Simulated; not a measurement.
A periodic cell of AlN (wurtzite) whose third vector is tilted, so that it holds one planar fault; atoms relaxed along the normal.

```xyz
48
Lattice="5.4216 0.0000 0.0000 0.0000 5.9145 0.0000 0.0000 2.0535 15.9352" Properties=species:S:1:pos:R:3 pbc="T T T"
Al     0.0000    -4.2538     0.8861
N      1.8072    -3.7493     0.6760
Al     1.8072   -27.6724    15.2631
N      0.0000   -27.1679    15.0598
Al     2.7108   -24.7152    15.2631
N      4.5180   -24.2107    15.0598
Al     4.5180    -1.2966     0.8861
N      2.7108    -0.7921     0.6760
Al     0.0000    -8.5117     3.5431
N      1.8072    -8.0073     3.2588
Al     1.8072    -6.3828     2.2528
N      0.0000    -5.8783     1.9176
Al     2.7108    -3.4255     2.2528
N      4.5180    -2.9210     1.9176
Al     4.5180    -5.5545     3.5431
N      2.7108    -5.0500     3.2588
Al     0.0000   -12.7697     6.1585
N      1.8072   -12.2652     5.8608
Al     1.8072   -10.6407     4.8601
N      0.0000   -10.1362     4.5450
Al     2.7108    -7.6835     4.8601
N      4.5180    -7.1790     4.5450
Al     4.5180    -9.8124     6.1585
N      2.7108    -9.3079     5.8608
Al     0.0000   -17.0276     8.7740
N      1.8072   -16.5231     8.4660
Al     1.8072   -14.8986     7.4663
N      0.0000   -14.3941     7.1624
Al     2.7108   -11.9414     7.4663
N      4.5180   -11.4369     7.1624
Al     4.5180   -14.0703     8.7740
N      2.7108   -13.5659     8.4660
Al     0.0000   -21.2855    11.3935
N      1.8072   -20.7810    11.0683
Al     1.8072   -19.1566    10.0713
N      0.0000   -18.6521     9.7793
Al     2.7108   -16.1993    10.0713
N      4.5180   -15.6948     9.7793
Al     4.5180   -18.3283    11.3935
N      2.7108   -17.8238    11.0683
Al     0.0000   -25.5434    14.0270
N      1.8072   -25.0390    13.6631
Al     1.8072   -23.4145    12.6680
N      0.0000   -22.9100    12.4012
Al     2.7108   -20.4572    12.6680
N      4.5180   -19.9527    12.4012
Al     4.5180   -22.5862    14.0270
N      2.7108   -22.0817    13.6631
```

k-points: Γ-centred 5×5×2 mesh; occupations: Fermi-Dirac, 0.050 eV; spin polarisation not allowed. No spin-orbit coupling.

Question: By how much is the crystal slipped, and what fault energy does PBE give against the unslipped cell?

Answer: On the pyramidal II {11-22} plane the upper crystal moved by 12/18 of 1/3<11-23>, a shift of (0.00, 3.94) Å; the fault energy is 2510 mJ/m² at the held height of the stack.
